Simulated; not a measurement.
Terminations of the (117) surface of germanium, measured from the surface '3 pairs of surface atoms bonded, H on every dangling bond'. Atoms come from or go to: Cl: ½ Cl2(g), H: ½ H2(g). ΔE is the energy of forming the row's surface from that one (negative: more stable at these reservoirs); the vacuum level's shift is aligned on the shared bottom. No zero-point or thermal terms. These are constructed structures in small cells; real faces may alloy, dewet or reconstruct in larger ones, and not all known structures of the face are among them. Slabs of about 14 Å with all that they carry, Fermi-Dirac smearing of 0.025 eV. Bottom of the slabs: built like the top, H on every dangling bond, free. Relaxed from the named starts with such symmetry as they have, on meshes of like density; energies extrapolated to zero smearing; no spin-orbit coupling, no U. Spin-polarised runs, if any, are marked in brackets, and their order is one that fits the cell; the others ran without spin. Where a second, spin-polarised start was run, the lower counts. A dash marks a value that is undefined for that row (no clear gap, or no work function of a gapped slab) or was not read reliably on its mesh.

These are PBE (plane waves to 420 eV, PAW) values and carry that method's errors.

```json
[
 {"surface": "3 pairs of surface atoms bonded, Cl on every dangling bond", "atoms added per 1x1": "+4 Cl, -4 H", "ΔE per 1x1 (eV)": "(withheld)", "slab gap (eV)": "0.72", "shift of the vacuum level (eV)": "1.57"},
 {"surface": "3 pairs of surface atoms bonded, Cl on both atoms of one pair (paired Ge at depth 0.6 Å), H elsewhere", "atoms added per 1x1": "+1 Cl, -1 H", "ΔE per 1x1 (eV)": "-1.48", "slab gap (eV)": "0.96", "shift of the vacuum level (eV)": "0.60"},
 {"surface": "unpaired: 0 pairs of surface atoms bonded, H on every dangling bond", "atoms added per 1x1": "+3 H", "ΔE per 1x1 (eV)": "0.29", "slab gap (eV)": "0.98", "shift of the vacuum level (eV)": "0.01"},
 {"surface": "3 pairs of surface atoms bonded, H on all but both atoms of one pair (paired Ge at depth 0.6 Å)", "atoms added per 1x1": "-1 H", "ΔE per 1x1 (eV)": "(withheld)", "slab gap (eV)": "0.61", "shift of the vacuum level (eV)": "0.01"},
 {"surface": "3 pairs of surface atoms bonded, Cl on a paired Ge at depth 0.8 Å, H on the other 7 dangling bonds", "atoms added per 1x1": "+0.5 Cl, -0.5 H", "ΔE per 1x1 (eV)": "-0.75", "slab gap (eV)": "0.93", "shift of the vacuum level (eV)": "0.30"},
 {"surface": "3 pairs of surface atoms bonded, Cl on a paired Ge at depth 0.6 Å, H on the other 7 dangling bonds", "atoms added per 1x1": "+0.5 Cl, -0.5 H", "ΔE per 1x1 (eV)": "-0.75", "slab gap (eV)": "0.96", "shift of the vacuum level (eV)": "0.34"}
]
```

Task: Complete the blanks.

Result: 
- 3 pairs of surface atoms bonded, Cl on every dangling bond, ΔE per 1x1 (eV): -5.53
- 3 pairs of surface atoms bonded, H on all but both atoms of one pair (paired Ge at depth 0.6 Å), ΔE per 1x1 (eV): 0.53
